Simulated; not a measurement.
# Al2CdS4 under a change: uniaxial strain ε_zz = +3.00 %

Take Al2CdS4 (space group I-4, No. 82; a = 5.521 Å, c = 10.154 Å) as the base. Axes: x, y, z lie along a, b, c of the conventional cell.

One thing is altered: uniaxial strain ε_zz = +3.00 %, all other strain components held at zero, atoms relaxed at fixed cell.

Level of theory: PBEsol (PAW, no spin-orbit coupling). Γ-centred 9×9×9 mesh, Fermi–Dirac width 0.05 eV.

The space group remains I-4 (No. 82) and the shortest interatomic distance increases by 0.0104 Å, from 2.261 Å to 2.272 Å. The energy increases by 3.5 meV/atom and the pressure (mean of the normal stresses, compression positive) goes from zero to -1.19 GPa. The band gap shrinks by 0.09 eV to 2.73 eV and the gap character changes from indirect, k = (0.222, -0.222, 1/3) in the run's primitive reciprocal basis → Γ to indirect, X → Γ. The smallest direct gap drops by 0.06 eV (2.87 eV → 2.81 eV) and the width of the top valence band decreases by 0.056 eV to 0.41 eV. The electron mass changes from 0.36 mₑ along c, 0.23 mₑ across (at Γ) to 0.31 mₑ along z, 0.23 mₑ across (at Γ) and the stress (xx, yy, zz, yz, xz, xy; compression positive) comes out as (-0.94, -0.94, -1.69, 0.00, 0.00, 0.00) GPa.

Masses are band curvatures over ±0.01 Å⁻¹ around the edge. Stability against distortions was not tested.
